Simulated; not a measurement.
This input is the reference run, Hg in the hcp (Mg type) structure (space group P6_3/mmc, No. 194), at PBEsol, no spin-orbit coupling:

Input:
```yaml
crystal:
  lattice:
    - [3.4729939007, 0, 0]
    - [-1.7364969503, 3.0077009452, 0]
    - [0, 0, 4.597950617]
  atoms:
    - { symbol: Hg, position: [0.3333333333, 0.6666666667, 0.75] }
    - { symbol: Hg, position: [0.6666666667, 0.3333333333, 0.25] }
basis: { ecutwfc: 420, ecutrho_ratio: 4, xc_grid: 2, fft_grid_basis: typed }
kpoints: { mp_grid: { grid: [15, 15, 10] } }
hamiltonian:
  xc: pbesol
  dispersion: none
  pseudopotentials: { kind: paw }
scf: { occupations: { method: fermi_dirac, width: 0.05 }, convergence: { dr2_threshold: 0.0000000002 } }
output: { forces: true, stress: true }
checkpoint: { write: state.ck, write_every: 1000 }
```

Write the input for this change: a single point with PBEsol, noncollinear with spin-orbit coupling.


Input:
```yaml
crystal:
  lattice:
    - [3.4729939007, 0, 0]
    - [-1.7364969503, 3.0077009452, 0]
    - [0, 0, 4.597950617]
  atoms:
    - { symbol: Hg, position: [0.3333333333, 0.6666666667, 0.75], spin: 0 }
    - { symbol: Hg, position: [0.6666666667, 0.3333333333, 0.25], spin: 0 }
basis: { ecutwfc: 420, ecutrho_ratio: 4, xc_grid: 2, fft_grid_basis: typed }
kpoints: { mp_grid: { grid: [15, 15, 10] } }
hamiltonian:
  xc: pbesol
  dispersion: none
  pseudopotentials: { kind: paw }
magnetization: { noncollinear: true, spin_orbit: true }
scf: { occupations: { method: fermi_dirac, width: 0.05 }, convergence: { dr2_threshold: 0.0000000002 } }
output: { forces: true, stress: true }
checkpoint: { write: state.ck, write_every: 1000 }
```
This is the input that was run; other choices of cell and start are equally valid.

Higher levels are single points at the geometry relaxed with the first level. Differences between runs with and without spin-orbit coupling are approximate. A substituted structure can be a hypothetical phase: it was relaxed in the symmetry of its start and not tested for stability.
